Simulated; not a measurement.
The structure below was relaxed with PBE (PAW; 420 eV plane waves; no spin-orbit coupling), earlier PAW set.

Space group Immm (No. 71); a = 2.805 Å, b = 3.800 Å, c = 8.276 Å, α = 90.00°, β = 90.00°, γ = 90.00°

| atom | site | symmetry | x | y | z |
|---|---|---|---|---|---|
| Al | 4i | mm2 | 0.0000 | 0.0000 | 0.3376 |
| Cu | 2a | mmm | 0.0000 | 0.0000 | 0.0000 |

Write out a cell with all atoms.


```xyz
6
Lattice="2.8046 0.0000 0.0000 0.0000 3.7996 0.0000 0.0000 0.0000 8.2762" Properties=species:S:1:pos:R:3 pbc="T T T"
Al     1.4023     1.8998     6.9317
Cu     0.0000     0.0000     0.0000
Al     0.0000     0.0000     5.4825
Al     0.0000     0.0000     2.7937
Cu     1.4023     1.8998     4.1381
Al     1.4023     1.8998     1.3444
```
This is the conventional cell.

These are small ordered cells, not random alloys; other orderings at the same x differ. Stability against distortions was not tested. All final runs are without spin polarisation. The cell was made from Al by this change: x(Cu) = 0.333, 3 atoms, Immm.
